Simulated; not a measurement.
We look at the formation energy of MgTe (wurtzite, P6₃mc) from the elements. Reaction: Te (P3₁21) + Mg (hcp) → MgTe (wurtzite). Negative: the products are lower in energy. The value is per atom of the solid.

MgTe (wurtzite, P6₃mc), 4 atoms in the cell, strained: lattice held at the given values, k-point mesh 8×8×4 on the run's own vectors.
```yaml
crystal:
  lattice:
    - [4.59020, 0.00000, 0.00000]
    - [-2.29510, 3.97523, 0.00000]
    - [0.00000, 0.00000, 7.43781]
  atoms:
    - { symbol: Mg, position: [0.33333, 0.66667, 0.99649] }
    - { symbol: Mg, position: [0.66667, 0.33333, 0.49649] }
    - { symbol: Te, position: [0.33333, 0.66667, 0.37351] }
    - { symbol: Te, position: [0.66667, 0.33333, 0.87351] }
```

Te (P3₁21), 3 atoms in the cell; metallic (partly filled levels) with PBE, k-point mesh 12×12×6 on the run's own vectors. Conventional cell: a = 4.317 Å, b = 4.317 Å, c = 5.967 Å, α = 90.00°, β = 90.00°, γ = 120.00°.

Mg (hcp, P6₃/mmc), 2 atoms in the cell, k-point mesh 24×24×12 on the run's own vectors. Conventional cell: a = b = 3.137 Å, c = 5.101 Å, α = β = 90.00°, γ = 120.00°.

Plane-wave PAW calculations with the program, its PAW set soft_1, cutoff 420 eV. The structures are at rest with PBE+D3(BJ), within the held lattices; other levels are single points on them. HSE06 runs on coarser k-point meshes, mended by the PBE difference between the two meshes. Some cells are metallic or hold partly filled levels, where a hybrid on a coarse mesh is less sure. Neutral cells; Fermi-Dirac smearing of at most 0.10 eV in the solids, energies taken to zero width. The lattices are those relaxed with PBE+D3(BJ) or held as stated, so at other levels the solids can be strained, which adds to the spread. A dispersion term (D3(BJ), or D4 for r2SCAN) was computed beside these levels and is taken off wherever the name lacks it. No zero-point or thermal terms. The runs are scalar-relativistic, without spin-orbit coupling. The state moves with the level: Te (P3₁21) is free of partly filled levels with HSE06 but metallic or partly filled with PBE.

Problem. Estimate the value that PBE+D3(BJ) returns for this input.

Solution. -0.80 eV/atom, for Te (P3₁21) + Mg (hcp) → MgTe (wurtzite).

Problem. How does the value move with the functional?

Solution. 
```tsv
Level	value (eV/atom)	less PBE+D3(BJ)
HSE06	-1.07	-0.27
```

The levels span 0.27 eV/atom, from HSE06 (-1.07) to PBE+D3(BJ) (-0.80).
